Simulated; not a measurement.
**Effective masses and thermopower of BN (I-4m2)**

Consider the following.

```
BN
1.0
    0.00000     1.82175     1.79409
    1.82175     0.00000     1.79409
    1.82175     1.82175     0.00000
B N
1 1
Direct
  0.00000   0.00000   0.00000
  0.25000   0.25000   0.25000
```

These are PBE, rigid bands (plane waves, PAW, scalar-relativistic) values and carry that method's errors. Condition of this run: biaxial stress in (001) of -9 GPa (compression positive) (the target of the relaxation). Geometry: cell and atoms relaxed with PBEsol, then loaded as said.

The band gap comes out as 4.19 eV, the electron conductivity mass (300 K, dilute) is 0.31 (x), 0.31 (y), 0.91 (z) mₑ and the hole conductivity mass (300 K, dilute) is 0.68 (x), 0.68 (y), 0.81 (z) mₑ. The effective density of states N_c (300 K) is 7.4e18 cm⁻³ and the effective density of states N_v (300 K) comes out as 1.6e19 cm⁻³. The density-of-states mass, electrons is 0.44 mₑ, the density-of-states mass, holes comes out as 0.73 mₑ and the Seebeck coefficient, n-type 1e19 cm⁻³, 300 K is -197 μV/K. The best n-type power factor at 300 K for τ = 10 fs (best axis; densities from 1e16 to 1e21 cm⁻³ tried, whether or not they can be reached) is 6.1 μW/(cm·K²) at 3e20 cm⁻³ and the Seebeck coefficient, p-type 1e19 cm⁻³, 300 K is 295 μV/K.

Rigid bands; masses and Seebeck coefficients take one relaxation time τ for all states and one kind of carrier; polarons and phonon drag are left out. Spin-orbit coupling is left out. Geometry: cell and atoms relaxed with PBEsol.
